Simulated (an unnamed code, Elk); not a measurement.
An Elk input for a self-consistent single point of RbAs₂Rh₂ (I4/mmm, 5 atoms in the cell) (DFT, PBEsol, spin-orbit coupling in second variation, all-electron FP-LAPW, Elk's shipped species files, APW+lo basis with extra local orbitals):

```
tasks
  0

xctype
  22

spinorb
  .true.

tforce
  .true.

rgkmax
  7.5

gmaxvr
  18.0

lmaxapw
  10

lmaxo
  8

nxlo
  2

lorbcnd
  .true.

lradstp
  2

nrmtscf
  2.0

lmaxi
  4

nempty
  10

stype
  0

swidth
  0.00367493

maxscl
  100

scale
  1.889726125

avec
   -2.0072400000    2.0072400000    7.0197400000
    2.0072400000   -2.0072400000    7.0197400000
    2.0072400000    2.0072400000   -7.0197400000

sppath
  'species/'

atoms
  3
  'Rb.in'
  1
  0.0000000000  0.0000000000  0.0000000000    0.0 0.0 0.0
  'As.in'
  2
  0.3473400000  0.3473400000  0.0000000000    0.0 0.0 0.0
  0.6526600000  0.6526600000  0.0000000000    0.0 0.0 0.0
  'Rh.in'
  2
  0.7500000000  0.2500000000  0.5000000000    0.0 0.0 0.0
  0.2500000000  0.7500000000  0.5000000000    0.0 0.0 0.0

ngridk
  6 6 6
```

Write the same calculation as an input for the unnamed code.

This is the input that was run; spellings and numerical settings could be chosen otherwise.

Unnamed-code input:
```yaml
# Rb(AsRh)2
crystal:
  lattice:
    - [-2.00724000, 2.00724000, 7.01974000]
    - [2.00724000, -2.00724000, 7.01974000]
    - [2.00724000, 2.00724000, -7.01974000]
  atoms:
    - { symbol: Rb, position_ang: [0.00000000, 0.00000000, 0.00000000] }
    - { symbol: As, position_ang: [-0.00000000, 0.00000000, 4.87647298] }
    - { symbol: As, position_ang: [0.00000000, -0.00000000, 9.16300702] }
    - { symbol: Rh, position_ang: [-0.00000000, 2.00724000, 3.50987000] }
    - { symbol: Rh, position_ang: [2.00724000, 0.00000000, 3.50987000] }
kpoints:
  mp_grid:
    grid: [6, 6, 6]
hamiltonian:
  xc: pbesol
  pseudopotentials:
    paw: { folder: ./paw }
    kind: paw_fr
magnetization:
  noncollinear: true
  spin_orbit: true
scf:
  occupations:
    method: gaussian
    width: 0.1 eV
output:
  forces: true
  eigenvalues: true
  stress: true
```

Basis settings and potentials, where a program has them, do not carry over. This input uses DFT, PBEsol with spin-orbit coupling, plane waves, PAW files made with PBE.

The starting cell comes from a database of computed structures (which also holds hypothetical and non-ambient phases and stackings), without a prior relaxation at this level.
